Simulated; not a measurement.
# CsSnBr3, response to strain

Start from CsSnBr$_{3}$ in the cubic perovskite structure (space group Pm-3m, No. 221).

```yaml
crystal:
  lattice:
    - [5.89642, 0.00000, 0.00000]
    - [0.00000, 5.89642, 0.00000]
    - [0.00000, 0.00000, 5.89642]
  atoms:
    - { symbol: Cs, position: [0.00000, 0.00000, 0.00000] }
    - { symbol: Sn, position: [0.50000, 0.50000, 0.50000] }
    - { symbol: Br, position: [0.00000, 0.50000, 0.50000] }
    - { symbol: Br, position: [0.50000, 0.50000, 0.00000] }
    - { symbol: Br, position: [0.50000, 0.00000, 0.50000] }
```

Cartesian axes are those of the cell as printed.

Strains are applied to the cell and any free atomic positions relax; under biaxial strain the out-of-plane vector relaxes too; under stress the whole cell relaxes.

Method: Kohn–Sham DFT with the PBE functional, run with PAW and 420 eV plane waves, no spin-orbit coupling.

Notes on the quantities. energy relative to the base: free energy F.

| change | energy relative to the base | band gap | pressure | gap character |
|---|---|---|---|---|
| base | 0 meV/atom | 0.65 eV | 0.00 GPa | – |
| biaxial strain −3.18 %, plane normal [110], relaxed out of plane | +9.1 meV/atom | 0.31 eV | 0.79 GPa | direct at T |
| biaxial strain +1.87 %, plane normal [110], relaxed out of plane | +2.7 meV/atom | 0.68 eV | -0.36 GPa | direct at T |
| isotropic strain −4.54 % | +54 meV/atom | zero | 3.7 GPa | – |
| uniaxial strain ε_xx = −1.06 % | +0.7 meV/atom | 0.57 eV | 0.22 GPa | direct at A |
| uniaxial strain ε_xx = +3.76 % | +6.7 meV/atom | 0.68 eV | -0.60 GPa | direct at A |
| tensor shear ε_yz = +3.89 % | +4.0 meV/atom | 0.55 eV | 0.02 GPa | direct at T |
| uniaxial stress, 2 GPa compression along x | +9.3 meV/atom | 0.38 eV | – | direct at A |
| tensor shear ε_xz = +1.52 % | +0.6 meV/atom | 0.61 eV | 0.00 GPa | direct at T |

A case with no gap was solved on a k-mesh chosen for an insulator, which is coarse for it. Stability under load was not tested beyond the relaxation. The final runs are not spin-polarised. Many cubic perovskites are stable only at high temperature; tilts and polar distortions were not tested. A zero or small gap of CsSnBr3 under isotropic strain −4.54 % can be the functional's error rather than a property of the material. Labels are those of the standard path for the cell's own space group.
